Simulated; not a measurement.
```xyz
2
Lattice="0.0173 2.9559 2.9203 2.9559 0.0173 2.9203 2.9732 2.9732 0.0000" Properties=species:S:1:pos:R:3 pbc="T T T"
In     0.0000     0.0000     0.0058
P      1.4866     1.4866     1.4543
```

Method: PBE with spin-orbit coupling, rigid bands (plane waves, PAW). Condition of this run: uniaxial stress along [110] of -1 GPa (compression positive) (the target of the relaxation). How the cell was made: cell and atoms relaxed with PBEsol, then loaded as said.

Problem. Predict the electron conductivity mass (n e² τ/σ) at 300 K, by direction if it differs.

Solution. 0.063 (x), 0.063 (y), 0.060 (z) mₑ.

Problem. Predict the hole conductivity mass (n e² τ/σ) at 300 K, by direction if it differs.

Solution. 0.55 (x), 0.55 (y), 0.50 (z) mₑ, from the diagonal of σ along the cubic axes. The equal x and y values don't mean an isotropic plane: σ has a sizeable negative xy term, so holes are heavier along the stress axis [110] than along [1-10].

Problem. And the band gap?

Solution. 0.58 eV at this level; semilocal functionals usually fall short of the measured gap.

Rigid bands, one relaxation time for all states, no polarons. Geometry: cell and atoms relaxed with PBEsol.
